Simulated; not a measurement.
Point defect Al interstitial in CuAl2 (I4/mcm)

These are PBE, PAW (plane waves to 420 eV) values and carry that method's errors. Details: 48-site cell; 4×4×4 shifted k-points; start: void with 4Al nearest, no. 1; no Hubbard U; energies good to tenths of an eV; the relaxation kept the symmetry of the starting site; relaxed from one start, so a lower configuration may exist; flagged in the runs: a host that isn't quite at rest in this cell.

Neighbours after relaxation, in Å: of the Al atom: Cu 2.56, Cu 2.56, Cu 2.56, Cu 2.56, Al 2.56, Al 2.56, Al 2.66, Al 2.66 (the shell may go on).

Formation energies E_f are those of the neutral cell. Chemical conditions: Al-rich (Δμ(Al) = 0.00 eV; only phases computed here count, gases as isolated molecules at 0 K); Cu-rich (Δμ(Al) = -0.044 eV, bounded by AlCu (P-1); only phases computed here count, gases as isolated molecules at 0 K). Reference phases: Al: fcc Al.

The name describes the start; the neighbours show where the added atom ended.

```
charge         moment (μB)  largest move off a lattice site (Å)  E_f, Al-rich (eV)  E_f, Cu-rich (eV)
------  ------------------  -----------------------------------  -----------------  -----------------
0       not spin-polarised                                 1.28               1.90               1.95
```

Flagged in the runs: a host that isn't quite at rest in this cell.
